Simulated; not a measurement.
Start from Mg in the hcp (Mg type) structure (space group P6_3/mmc, No. 194; a = 3.195 Å, c = 5.197 Å; relaxed with 0.1 eV smearing).

Structures relaxed with PBE (PAW; 420 eV plane waves; no spin-orbit coupling).

Base:

Simulated powder pattern, Cu Kα1, λ = 1.54056 Å (kinematic, ideal powder, no thermal factors, no anomalous dispersion; the 14 strongest lines at most, above 2 %, up to 2θ = 90°):

| 2θ (°) | I/Imax (%) | hkl |
|---|---|---|
| 32.33 | 24 | (100) |
| 34.49 | 27 | (002) |
| 36.77 | 100 | (101) |
| 47.99 | 15 | (102) |
| 57.65 | 17 | (110) |
| 63.29 | 19 | (103) |
| 67.66 | 2.5 | (200) |
| 68.94 | 19 | (112) |
| 70.36 | 13 | (201) |
| 72.73 | 2.7 | (004) |
| 78.21 | 3.2 | (202) |
| 81.84 | 2.8 | (104) |

One thing is altered: every lattice vector is shortened by 1.50 %, atoms relaxed at fixed cell.

Q: Where do the lines fall after the change?

A: 
Simulated powder pattern, Cu Kα1, λ = 1.54056 Å (kinematic, ideal powder, no thermal factors, no anomalous dispersion; the 14 strongest lines at most, above 2 %, up to 2θ = 90°):

| 2θ (°) | d (Å) | I/Imax (%) | hkl |
|---|---|---|---|
| 32.83 | 2.726 | 24 | (100) |
| 35.03 | 2.559 | 27 | (002) |
| 37.35 | 2.406 | 100 | (101) |
| 48.77 | 1.866 | 15 | (102) |
| 58.61 | 1.574 | 17 | (110) |
| 64.36 | 1.446 | 19 | (103) |
| 68.83 | 1.363 | 2.5 | (200) |
| 70.15 | 1.341 | 19 | (112) |
| 71.59 | 1.317 | 13 | (201) |
| 74.02 | 1.280 | 2.6 | (004) |
| 79.64 | 1.203 | 3.1 | (202) |
| 83.36 | 1.158 | 2.8 | (104) |

The indices refer to the base's conventional cell; one index is shown for lines that coincide.

The cells carry an imposed strain or load. Stability against distortions was not tested.
